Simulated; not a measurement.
## NaCl, response to strain

Consider NaCl in the rock salt structure (space group Fm-3m, No. 225; a = 5.696 Å). Axes: x, y, z lie along the cube axes.

Strains are applied to the cell and any free atomic positions relax; under biaxial strain the out-of-plane vector relaxes too.

Method: PBE/PAW, scalar-relativistic without spin-orbit coupling.

Notes on the quantities. in-plane stress: mean in-plane stress (compression positive).

```csv
case,out-of-plane strain,in-plane stress,band gap
base,–,–,5.00 eV
"biaxial strain −2.50 %, plane normal [001], relaxed out of plane",+1.34 %,+1.6 GPa,5.12 eV
"biaxial strain −1.50 %, plane normal [001], relaxed out of plane",+0.79 %,+0.9 GPa,5.07 eV
"biaxial strain −1.00 %, plane normal [001], relaxed out of plane",+0.51 %,+0.6 GPa,5.04 eV
"biaxial strain −0.50 %, plane normal [001], relaxed out of plane",+0.25 %,+0.3 GPa,5.02 eV
"biaxial strain +0.50 %, plane normal [001], relaxed out of plane",-0.25 %,-0.3 GPa,4.97 eV
"biaxial strain +1.00 %, plane normal [001], relaxed out of plane",-0.50 %,-0.5 GPa,4.94 eV
"biaxial strain +2.00 %, plane normal [001], relaxed out of plane",-0.95 %,-0.9 GPa,4.88 eV
"biaxial strain +2.50 %, plane normal [001], relaxed out of plane",___,___,___
"biaxial strain +3.00 %, plane normal [001], relaxed out of plane",-1.40 %,-1.3 GPa,4.82 eV
```

Complete the table.


- biaxial strain +2.50 %, plane normal [001], relaxed out of plane, out-of-plane strain: -1.18 %
- biaxial strain +2.50 %, plane normal [001], relaxed out of plane, in-plane stress: -1.1 GPa
- biaxial strain +2.50 %, plane normal [001], relaxed out of plane, band gap: 4.85 eV

Gaps are Kohn–Sham eigenvalue differences; semilocal functionals usually give less than the measured gap. No phonon test of stability was made.
